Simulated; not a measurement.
Density of states of monolayer ZrSe2 above the conduction band minimum, PBE, rigid bands; cell area 12.50 Å².

(energy from edge (eV), 10⁻³ states/eV/cell): (0.006, 969); (0.031, 1020); (0.056, 1040); (0.081, 1090); (0.106, 1140); (0.131, 1180); (0.156, 1210); (0.181, 1210); (0.206, 1240); (0.231, 1260); (0.256, 1310); (0.281, 1320); (0.319, 1350); (0.344, 1390); (0.369, 1440); (0.394, 1460); (0.419, 1500); (0.444, 1530); (0.469, 1580); (0.494, 1630); (0.519, 1670); (0.544, 1730); (0.569, 1760); (0.594, 1860)

What effective density of states at 300 K does this give (∫ g(E) exp(−E/k_BT) dE, both spins, divided by the cell's size)?

2.1e13 cm⁻².

Spin-orbit coupling is left out. Geometry: cell and atoms relaxed with PBE.

Model free-standing layer, not matched to a measured one here: monolayer ZrSe2.
